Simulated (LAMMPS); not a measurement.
Impacts with the tilt varied (azimuth 22°, or 0° at normal incidence); first case: 40 independent impacts of a 50 eV Si atom on a fresh (001) slab of Si (diamond structure) at 300 K, 0° from the normal (azimuth 0°), each followed for 4.6 ps in a slab 28 Å deep.

Method: classical MD, pair style tersoff/zbl, file SiC.tersoff.zbl, run in LAMMPS.

```csv
tilt (°),sputter yield,vacant sites below 4 Å,mean depth of stopped ions,reflected
0,0.05 ± 0.03 atoms/ion,0.20 ± 0.07,2.0 ± 0.3 Å,2 of 40
7,0.03 ± 0.02 atoms/ion,0.10 ± 0.05,1.9 ± 0.3 Å,3 of 40
45,0.28 ± 0.08 atoms/ion,0.23 ± 0.08,1.7 ± 0.4 Å,2 of 40
65,0.3 ± 0.1 atoms/ion,0,0.0 ± 0.3 Å,22 of 40
```

Caution: no electronic stopping, which lengthens ranges.

Caution: depths under zero lie above the old surface, the extra atoms can include the ion, and sites are counted after a short relaxation.

Caution: the (001) face starts bulk-cut, without dimer rows.

Errors shown are sampling errors alone.
